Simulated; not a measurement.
The reference is GaCuSe$_{2}$ in the chalcopyrite structure (space group I-42d, No. 122).

```
GaCuSe2
1.0
   -2.83588     2.83588     5.63132
    2.83588    -2.83588     5.63132
    2.83588     2.83588    -5.63132
Ga Cu Se
2 2 4
Direct
  0.50000   0.50000   0.00000
  0.25000   0.75000   0.50000
  0.00000   0.00000   0.00000
  0.75000   0.25000   0.50000
  0.87500   0.88122   0.50622
  0.11878   0.62500   0.99378
  0.37500   0.36878   0.49378
  0.63122   0.12500   0.00622
```

Cartesian axes are those of the cell as printed.

Calculations: DFT with PBE, PAW potentials and a 420 eV plane-wave cutoff, no spin-orbit coupling.

For the base:

* **Pressure**: 0.0 GPa
* **Shortest interatomic distance**: 2.430 Å
* **Band gap**: zero

Modification: uniaxial strain ε_zz = −1.50 %, all other strain components held at zero, atoms relaxed at fixed cell.

Problem. What happens to the pressure?

Solution. The pressure (mean of the normal stresses, compression positive) goes from zero to 0.9 GPa.

Problem. Estimate the effect on the energy relative to the base.

Solution. The energy rises by 1.4 meV/atom.

Problem. Estimate the effect on the shortest interatomic distance.

Solution. The shortest interatomic distance shrinks by 0.012 Å, from 2.430 Å to 2.418 Å.

Problem. What does the calculation give for the band gap after the change?

Solution. The band gap is still zero.

No phonon test of stability was made. All final runs are without spin polarisation. Gaps under 0.05 eV, about the width of the smearing, are given as zero. The zero or small gap of GaCuSe2 can change with the level of theory.
